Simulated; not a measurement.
Defect migration in LaNbO4 (C2/c): interstitial Li, charge state +1. These are PBE, PAW (plane waves to 420 eV) values and carry that method's errors.

Cell of 96 host sites held at the relaxed PBE lattice; the Γ point alone; Fermi-Dirac width 0.01 eV, spin-restricted; finite-size errors left in. Static, classical nuclei. Spin-orbit coupling is left out. The charge state is imposed; whether it is stable for some Fermi level was not computed. Sites that were not tried may lie lower.

Barriers: single points on a 2×2×2 k-point mesh shifted by half a step at the bands' geometries.

The step: a direct jump of one Li atom. Atoms about the jump, Cartesian Å from the middle of the jump, before and after:

```tsv
atom	x0	y0	z0	x1	y1	z1
Li1	-0.92	-0.89	1.00	0.92	0.89	-1.00
O2	-1.28	0.56	-0.39	-1.32	0.54	-0.56
O3	1.32	-0.54	0.56	1.28	-0.56	0.39
O4	0.57	-0.44	-2.50	0.55	-0.56	-2.38
Nb5	0.97	-1.49	-1.01	0.92	-1.77	-0.99
Nb6	-0.92	1.77	0.99	-0.97	1.49	1.01
O7	-0.55	0.56	2.38	-0.57	0.44	2.50
O8	-0.66	-2.30	-0.47	-0.74	-2.59	-0.62
O9	0.74	2.59	0.62	0.66	2.30	0.47
La10	-1.03	1.48	-2.81	-1.20	1.50	-2.93
La11	1.20	-1.50	2.93	1.03	-1.48	2.81
La12	-3.04	-1.49	-0.94	-2.94	-1.48	-0.86
La13	2.94	1.48	0.86	3.04	1.49	0.94
```

Task: Give the saddle-point geometry and the barrier.

Result: 
```tsv
atom	x	y	z
Li1	-0.01	-0.02	-0.02
O2	-1.53	0.78	-0.41
O3	1.53	-0.79	0.40
O4	0.58	-0.55	-2.28
Nb5	1.05	-1.90	-1.10
Nb6	-1.04	1.88	1.09
O7	-0.58	0.53	2.28
O8	-0.69	-2.41	-0.50
O9	0.68	2.41	0.49
La10	-1.10	1.51	-2.80
La11	1.09	-1.51	2.79
La12	-2.98	-1.44	-0.84
La13	2.98	1.43	0.83
```
It lies 1.37 eV above the start and 1.37 eV above the end. The saddle point's order was not checked.
